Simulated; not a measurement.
TiN under load (space group Fm-3m), the program with PBEsol, DFPT electron-phonon coupling, linearised Boltzmann equation. Condition of this run: hydrostatic pressure -4 GPa (the target of the relaxation). Phonon-limited resistivity 15.1 μΩ·cm at 300 K, current-weighted mean free path 4.1 nm, Drude plasma energy 7.82 eV.

What is the classical skin depth at 10 GHz (nonmagnetic, μ₀ = 1.257×10⁻⁶ H/m)?

δ = √(ρ/(π f μ₀)) = 1960 nm.

Estimate the resistivity of a 40 nm square wire with diffuse walls from ρ ≈ ρ₀(1 + 3ℓ/4d).

1 + 0.75 × 4.1/40 = 1.08, so ρ ≈ 16.3 μΩ·cm and a line 1 μm long has 102 Ω. The formula is the free-electron limit for d well above ℓ; grain boundaries add to it.

What Drude relaxation time do resistivity and plasma energy imply?

ω_p = 1.19e16 s⁻¹, so τ = 1/(ε₀ ω_p² ρ) = 5.30 fs, a damping ħ/τ of 124 meV.

A metal at this level (no band gap). Only scattering by harmonic phonons is included (no impurities, grain boundaries, electron-electron scattering or thermal expansion). Spin-orbit coupling is left out. Halving the electron mesh (36x36x36) moves the resistivity by up to 1 % at 300 K, the mean free path by up to 3 %. Smearing 0.20 eV; phonons on a 6x6x6 q mesh, which this run doesn't test.
